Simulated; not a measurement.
Structure of molten W16O46 (periodic cell): The frame is taken from the liquid, at a set temperature of 2100 K (mean kinetic temperature of the stretch 2158 K), run with the CHGNet potential and a short-range wall. O atoms were pushed apart under 1.9 Å during the dynamics, to hinder bonds among them. The volume is set by the preparation, not predicted. It is a model cell: composition and starting density were chosen by hand, and all elements were melted together. Formal charges leave 4 electrons over. Levels lie close to the Fermi energy in this frame, and no moments were tried. The stretch lasted under a few ps.

```
CELL_PARAMETERS angstrom
     10.12561     0.00000     0.00000
      0.00000    10.12561     0.00000
      0.00000     0.00000    10.12561
ATOMIC_POSITIONS crystal
  W  0.14514 0.18060 0.18711
  W  0.66095 0.24549 0.92266
  W  0.04651 0.45475 0.87631
  W  0.84613 0.52008 0.61217
  W  0.94568 0.13028 0.70917
  W  0.88204 0.87904 0.50413
  W  0.54621 0.23532 0.39993
  W  0.94876 0.24935 0.43641
  W  0.30320 0.48498 0.27764
  W  0.42289 0.42075 0.87316
  W  0.23553 0.91443 0.48009
  W  0.33613 0.13794 0.69351
  W  0.26227 0.80446 0.12987
  W  0.22623 0.71772 0.74114
  W  0.56911 0.96278 0.11592
  W  0.89918 0.86244 0.14072
  O  0.33966 0.01881 0.83080
  O  0.98050 0.88886 0.33423
  O  0.43938 0.57720 0.96600
  O  0.96470 0.45331 0.02402
  O  0.68352 0.52157 0.59052
  O  0.71340 0.21160 0.36720
  O  0.88202 0.42035 0.40591
  O  0.36697 0.03228 0.53772
  O  0.84852 0.30417 0.60893
  O  0.76890 0.16655 0.79510
  O  0.21369 0.54140 0.40983
  O  0.12645 0.11528 0.69845
  O  0.32671 0.33584 0.72562
  O  0.43557 0.38597 0.38285
  O  0.92452 0.69368 0.10191
  O  0.48892 0.10748 0.26896
  O  0.11285 0.30240 0.49976
  O  0.90987 0.68961 0.57204
  O  0.09924 0.89007 0.11678
  O  0.26011 0.77399 0.90817
  O  0.25650 0.06674 0.28943
  O  0.38156 0.93439 0.11303
  O  0.21690 0.43875 0.93465
  O  0.19187 0.36952 0.19020
  O  0.72710 0.88083 0.20158
  O  0.85120 0.50626 0.77727
  O  0.77297 0.36259 0.95986
  O  0.27203 0.79112 0.32871
  O  0.58238 0.34920 0.78740
  O  0.06905 0.62631 0.79517
  O  0.72525 0.85146 0.47968
  O  0.93278 0.07641 0.52961
  O  0.41928 0.62077 0.19990
  O  0.31928 0.79972 0.63649
  O  0.21766 0.62218 0.13647
  O  0.51121 0.31989 0.01657
  O  0.63420 0.12204 0.05409
  O  0.18493 0.17775 0.01513
  O  0.31173 0.56690 0.73822
  O  0.51562 0.18660 0.57866
  O  0.10076 0.86721 0.59108
  O  0.55852 0.88314 0.96092
  O  0.99118 0.26897 0.82362
  O  0.84886 0.96393 0.99603
  O  0.91525 0.94814 0.72630
  O  0.97176 0.23103 0.24459
```

The numbers are results of PBE, scalar-relativistic without spin-orbit coupling (plane waves to 420 eV, PAW), not measurements. Sampling: the zone centre alone; Fermi-Dirac width 0.1 eV; no spin polarisation. One k-point is coarse where levels lie close to the Fermi energy, as here: forces can move by some tenths of an eV/Å on a denser mesh.

What static pressure (without the ions' kinetic part) does the frame have on this sampling and cutoff?

-5.02 GPa

Which atoms bear the largest forces, and how large is the r.m.s. force component?

W14 (10.59 eV/Å along [-0.35, -0.45, 0.82]), O50 (10.42 eV/Å along [0.49, 0.52, -0.70]), W13 (7.68 eV/Å along [-0.57, -0.80, 0.19]), W8 (7.67 eV/Å along [0.20, 0.98, 0.07]), W6 (7.41 eV/Å along [0.93, -0.21, 0.31]), W4 (6.49 eV/Å along [0.09, -0.27, -0.96]), W9 (6.06 eV/Å along [0.50, 0.86, -0.14]), O17 (5.59 eV/Å along [0.17, 0.70, -0.70]). The r.m.s. component is 2.33 eV/Å.
